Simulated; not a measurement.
A set of cells, compared by their band gap.

Cell A: GaAs (zinc blende, F-43m), 2 atoms in the cell, k-point mesh 10×10×10 on the run's own vectors.
```
GaAs
1.0
    0.00000     2.87321     2.87321
    2.87321     0.00000     2.87321
    2.87321     2.87321     0.00000
Ga As
1 1
Direct
  0.00000   0.00000   0.00000
  0.25000   0.25000   0.25000
```

Cell B: GaAs (wurtzite, P6₃mc), 4 atoms in the cell; this is a cell whose start was taken from, or built on, an entry of a structure database, and that this text hasn't matched to a measured one, k-point mesh 12×12×6 on the run's own vectors.
```xyz
4
Lattice="4.0492 0.0000 0.0000 -2.0246 3.5068 0.0000 0.0000 0.0000 6.6734" Properties=species:S:1:pos:R:3 pbc="T T T"
Ga     0.0000     2.3378     6.6728
Ga     2.0246     1.1689     3.3361
As     0.0000     2.3378     2.4964
As     2.0246     1.1689     5.8331
```

Cell C: GaAs (P6₃/mmc), 4 atoms in the cell; this is a structure built by hand that this text hasn't matched to a measured one, k-point mesh 12×12×6 on the run's own vectors.
```
CELL_PARAMETERS angstrom
      4.37220     0.00000     0.00000
     -2.18610     3.78644     0.00000
      0.00000     0.00000     5.64596
ATOMIC_POSITIONS crystal
  Ga 0.33333 0.66667 0.25000
  As 0.33333 0.66667 0.75000
  Ga 0.66667 0.33333 0.75000
  As 0.66667 0.33333 0.25000
```

Cell D: GaAs (rock salt, Fm-3m), 2 atoms in the cell; this is a structure built by hand that this text hasn't matched to a measured one, k-point mesh 12×12×12 on the run's own vectors.
```yaml
crystal:
  lattice:
    - [0.00000, 2.69688, 2.69688]
    - [2.69688, 0.00000, 2.69688]
    - [2.69688, 2.69688, 0.00000]
  atoms:
    - { symbol: Ga, position: [0.00000, 0.00000, 0.00000] }
    - { symbol: As, position: [0.50000, 0.50000, 0.50000] }
```

All numbers come from an electronic-structure code, plane waves with PAW, the program's default PAW set, cutoff 500 eV. The structures are at rest with PBE; other levels are single points on them. Neutral cells; Fermi-Dirac smearing of at most 0.05 eV in the solids, energies taken to zero width. The lattices are those relaxed with PBE, so at other levels the solids can be strained. The runs are scalar-relativistic, without spin-orbit coupling. A dispersion term ran beside these levels; it doesn't touch the electrons. Gaps are highest filled to lowest empty Kohn-Sham level on the run's k-point mesh, states of defects and surfaces included; edges off the mesh make the true gap smaller, and under 0.08 eV counts as none; a gap is called direct where the least direct separation is within 0.02 eV of it.

Question: Give the band gap (eV) at the level r2SCAN, cell by cell.

Answer: 
```json
[
 {"system": "A", "r2SCAN": "0.63 (direct)"},
 {"system": "B", "r2SCAN": "0.65 (direct)"},
 {"system": "C", "r2SCAN": "none"},
 {"system": "D", "r2SCAN": "none"}
]
```

With r2SCAN the value is lowest for C and D and highest for B.
